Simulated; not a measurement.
## By hand: energy of one form of ZrO2 over another

Subject: the energy of one form of ZrO2 over another. The value is E(A) − E(B), in meV per atom.

A: ZrO2 (fluorite, Fm-3m), 3 atoms in the cell. Its symmetry was held: with static nuclei this cubic form is a saddle, which distorts into the tetragonal form B without a barrier. Conventional cell: a = b = c = 5.116 Å, α = β = γ = 90.00°.

B: ZrO2 (P4₂/nmc), 6 atoms in the cell.
```
ZrO2
1.0
    3.62100     0.00000     0.00000
    0.00000     3.62100     0.00000
    0.00000     0.00000     5.28246
Zr O
2 4
Direct
  0.00000   0.00000   0.00000
  0.50000   0.50000   0.50000
  0.00000   0.50000   0.30719
  0.00000   0.50000   0.80719
  0.50000   0.00000   0.19281
  0.50000   0.00000   0.69281
```

The program with PAW potentials; structures come from PBE relaxations, nuclei static, no net charge. The program runs with its default PAW set. Other levels take these structures, unless marked own geometry. A dispersion term (D3(BJ), or D4 for r2SCAN) was computed beside these levels and is taken off wherever the name lacks it.

Total energies of the cells in eV, at zero smearing width. They compare only within one column; the weights balance every element.

```tsv
cell	atoms	weight	PBE	r2SCAN (own geometry)
A: ZrO2 (fluorite)	3	+2	-5323.82033	-5338.05940
B: ZrO2 (P4₂/nmc)	6	−1	-10647.84696	-10676.29588
```

PBE: 2 × (-5323.82033) − (-10647.84696) = 0.206 eV; dividing by 6 atoms gives 34 meV/atom.

r2SCAN (own geometry): 2 × (-5338.05940) − (-10676.29588) = 0.177 eV; dividing by 6 atoms gives 30 meV/atom.

What follows from the PBE value: Against the thermal energy at 300 K, k_BT = 25.9 meV, the difference of 34.4 meV per atom is 1.3 k_BT. To turn the order at 1000 K, where k_BT = 86.2 meV, the higher one would need 0.40 k_B per atom more entropy.
